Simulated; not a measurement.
## (Al,Ga)N: Al23Ga13N36

A 72-atom cell of (Al,Ga)N started in the wurtzite structure, site fractions Al 0.639, Ga 0.361, short-range order -0.04 in the first shell of the mixed sites (0 is random, a negative value favours unlike neighbours), space group P1 at the end.

The mixing enthalpy is taken against the end members in the wurtzite type, relaxed in the same cell and mesh.

Method: PBE (plane waves to 420 eV, PAW). Spin–orbit coupling is left out; PBE gaps are too small against experiment. Its k-point mesh 2×2×2, Fermi–Dirac width 0.01 eV.

```
Item                                                                                                   Result
----------------------------------------------------------  -------------------------------------------------
volume per atom                                                                                      11.04 Å³
Al–N bonds                                                       1.909 Å on average, from 1.887 to 1.926 (92)
Ga–N bonds                                                       1.964 Å on average, from 1.949 to 1.983 (52)
mixing enthalpy per site of the mixed sublattice                                                       10 meV
departure of the mean lattice parameter from Vegard's line  under 0.15 %, inside the noise of the relaxations
PBE gap over the mesh and listed points off it                                                        3.09 eV
gap bowing from this cell (PBE)                                                                        0.4 eV
```

```yaml
crystal:
  lattice:
    - [9.48053, 0.00064, 0.00007]
    - [-4.73971, 8.20990, -0.00019]
    - [0.00008, -0.00020, 10.21371]
  atoms:
    - { symbol: Al, position: [0.11035, 0.22140, 0.99769] }
    - { symbol: Al, position: [0.11167, 0.22171, 0.50034] }
    - { symbol: Al, position: [0.11169, 0.55590, 0.99906] }
    - { symbol: Ga, position: [0.11257, 0.55707, 0.49971] }
    - { symbol: Ga, position: [0.11251, 0.88986, 0.99948] }
    - { symbol: Al, position: [0.11165, 0.88922, 0.49876] }
    - { symbol: Al, position: [0.44376, 0.22003, 0.99776] }
    - { symbol: Al, position: [0.44397, 0.22089, 0.50015] }
    - { symbol: Ga, position: [0.44365, 0.55605, 0.00206] }
    - { symbol: Al, position: [0.44448, 0.55619, 0.49648] }
    - { symbol: Al, position: [0.44480, 0.89013, 0.99995] }
    - { symbol: Al, position: [0.44439, 0.88960, 0.49760] }
    - { symbol: Al, position: [0.77692, 0.22068, 0.99617] }
    - { symbol: Ga, position: [0.77592, 0.22055, 0.50196] }
    - { symbol: Ga, position: [0.77827, 0.55529, 0.99983] }
    - { symbol: Al, position: [0.77768, 0.55672, 0.49932] }
    - { symbol: Al, position: [0.77791, 0.89054, 0.00044] }
    - { symbol: Al, position: [0.77737, 0.88821, 0.49784] }
    - { symbol: Ga, position: [0.22262, 0.11128, 0.25081] }
    - { symbol: Al, position: [0.22249, 0.11051, 0.74753] }
    - { symbol: Al, position: [0.22157, 0.44473, 0.24928] }
    - { symbol: Ga, position: [0.22076, 0.44339, 0.74986] }
    - { symbol: Al, position: [0.22388, 0.77795, 0.24888] }
    - { symbol: Al, position: [0.22352, 0.77951, 0.74889] }
    - { symbol: Al, position: [0.55445, 0.10935, 0.24788] }
    - { symbol: Al, position: [0.55420, 0.10996, 0.74992] }
    - { symbol: Ga, position: [0.55497, 0.44348, 0.25184] }
    - { symbol: Ga, position: [0.55514, 0.44269, 0.74753] }
    - { symbol: Al, position: [0.55531, 0.77930, 0.24994] }
    - { symbol: Ga, position: [0.55568, 0.78026, 0.74875] }
    - { symbol: Ga, position: [0.88842, 0.11072, 0.24847] }
    - { symbol: Al, position: [0.88914, 0.11098, 0.75021] }
    - { symbol: Ga, position: [0.88990, 0.44417, 0.24846] }
    - { symbol: Al, position: [0.88910, 0.44406, 0.75055] }
    - { symbol: Al, position: [0.88880, 0.77858, 0.25158] }
    - { symbol: Ga, position: [0.89053, 0.77926, 0.74732] }
    - { symbol: N, position: [0.11400, 0.22724, 0.18482] }
    - { symbol: N, position: [0.10794, 0.21651, 0.68777] }
    - { symbol: N, position: [0.11714, 0.55886, 0.18706] }
    - { symbol: N, position: [0.10868, 0.55895, 0.69229] }
    - { symbol: N, position: [0.10835, 0.88340, 0.19276] }
    - { symbol: N, position: [0.11729, 0.89146, 0.68664] }
    - { symbol: N, position: [0.44676, 0.21910, 0.18498] }
    - { symbol: N, position: [0.44187, 0.21566, 0.68713] }
    - { symbol: N, position: [0.44196, 0.55851, 0.19487] }
    - { symbol: N, position: [0.44402, 0.55633, 0.68343] }
    - { symbol: N, position: [0.44444, 0.88894, 0.18834] }
    - { symbol: N, position: [0.44170, 0.89221, 0.68549] }
    - { symbol: N, position: [0.77175, 0.21893, 0.18390] }
    - { symbol: N, position: [0.77716, 0.22163, 0.69611] }
    - { symbol: N, position: [0.78038, 0.56123, 0.19161] }
    - { symbol: N, position: [0.78119, 0.55295, 0.68605] }
    - { symbol: N, position: [0.77490, 0.88297, 0.18817] }
    - { symbol: N, position: [0.78026, 0.89477, 0.68440] }
    - { symbol: N, position: [0.22247, 0.11161, 0.44411] }
    - { symbol: N, position: [0.22489, 0.11647, 0.93581] }
    - { symbol: N, position: [0.22361, 0.44066, 0.43716] }
    - { symbol: N, position: [0.21707, 0.44172, 0.94204] }
    - { symbol: N, position: [0.22531, 0.78344, 0.43615] }
    - { symbol: N, position: [0.22586, 0.77558, 0.93698] }
    - { symbol: N, position: [0.55039, 0.10877, 0.43575] }
    - { symbol: N, position: [0.55450, 0.11005, 0.93794] }
    - { symbol: N, position: [0.55529, 0.44338, 0.44530] }
    - { symbol: N, position: [0.55238, 0.43924, 0.94021] }
    - { symbol: N, position: [0.55570, 0.77890, 0.43834] }
    - { symbol: N, position: [0.55831, 0.78363, 0.94215] }
    - { symbol: N, position: [0.89178, 0.10905, 0.44137] }
    - { symbol: N, position: [0.88895, 0.11021, 0.93882] }
    - { symbol: N, position: [0.88612, 0.44610, 0.44046] }
    - { symbol: N, position: [0.89209, 0.44206, 0.93808] }
    - { symbol: N, position: [0.88913, 0.77816, 0.43986] }
    - { symbol: N, position: [0.88631, 0.78109, 0.93935] }
```
